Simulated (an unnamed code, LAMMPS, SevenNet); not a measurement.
**Equilibrium lattice constant a of cubic perovskite BaZrO3: levels of theory against measurement**

Reference value: 4.191 Å (measured, temperature not stated, not corrected to a static lattice; as tabulated in Evaestov et al. (2010), arXiv:1010.1170).

| level (code) | value (Å) | difference (%) |
|---|---|---|
| ionic model pedone2006 (rigid ions, LAMMPS) | 4.196 | +0.12 |
| SevenNet-l3i5 | 4.255 | +1.53 |
| LDA (unnamed code) | 4.147 | -1.05 |
| PBE (unnamed code) | 4.227 | +0.86 |
| PBE-D3(BJ) (unnamed code) | 4.203 | +0.29 |
| PBE-D4 (unnamed code) | 4.207 | +0.38 |
| r²SCAN-D4 (unnamed code) | 4.198 | +0.17 |
| HSE06 (unnamed code) | 4.192 | +0.02 |
| Hartree–Fock (unnamed code) | 4.230 | +0.93 |

Leaving aside ionic model pedone2006 (such potentials are often fitted to it): The reference's temperature isn't stated, so close values are not ranked against it. Off by more than 1.25 %, or 1.75 % on the side where a correction would as a rule narrow the miss (bounds picked here): SevenNet-l3i5 (+1.53 %).

The reference isn't brought to a static lattice, while the calculations are for one, so the differences are not the levels' errors alone. A static lattice is as a rule a little smaller than the measured one.  Cutoffs and k meshes differ between the levels. The unnamed code's density-functional and Hartree–Fock values are scalar-relativistic unless marked +SOC, with PAW data made under PBE.

Empirical potentials (ionic model pedone2006) are fitted to chosen data: where that held the value shown, agreement is built in, and what lay outside the fit can be far off. Machine-learned potentials (SevenNet-l3i5) are trained on DFT data: a solid inside that data is no test of them.

Differences are worked out from the printed values.

The unnamed code is a first-principles code.
